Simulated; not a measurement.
Take Ga2O3 in the corundum structure (space group R-3c, No. 167; a = 5.000 Å, c = 13.449 Å (hexagonal axes)) as the base. Axes: x lies along a and z along c of the hexagonal cell.

Structures relaxed with PBEsol/PAW, scalar-relativistic without spin-orbit coupling.

Base:

Simulated powder pattern, Co Kα, λ = 1.79026 Å (kinematic, ideal powder, no thermal factors, no anomalous dispersion; the 10 strongest lines at most, above 2 %, up to 2θ = 90°):

| 2θ (°) | I/Imax (%) | hkl |
|---|---|---|
| 28.47 | 26 | (012) |
| 39.40 | 100 | (104) |
| 41.96 | 83 | (110) |
| 48.40 | 11 | (113) |
| 58.91 | 39 | (024) |
| 64.87 | 42 | (116) |
| 69.67 | 9.5 | (018) |
| 74.93 | 36 | (214) |
| 76.65 | 31 | (300) |
| 88.36 | 14 | (1 0 10) |

After one change:

Simulated powder pattern, Co Kα, λ = 1.79026 Å (kinematic, ideal powder, no thermal factors, no anomalous dispersion; the 10 strongest lines at most, above 2 %, up to 2θ = 90°):

| 2θ (°) | I/Imax (%) |
|---|---|
| 38.86 | 43 |
| 39.41 | 40 |
| 39.96 | 38 |
| 41.97 | 100 |
| 58.11 | 17 |
| 58.92 | 16 |
| 59.74 | 15 |
| 64.31 | 17 |
| 65.47 | 17 |
| 76.68 | 25 |

### Question
Which of these changes matches the shifts?
A. tensor shear ε_xz = +0.80 %
B. tensor shear ε_xz = +1.60 %
C. tensor shear ε_xz = +2.00 %
D. tensor shear ε_xz = +1.20 %

### Answer
B, tensor shear ε_xz = +1.60 %. Its volume per atom is 9.70 Å³ against 9.71 Å³, and its space group is P-1 (No. 2).

The cells carry an imposed strain or load. No phonon test of stability was made.
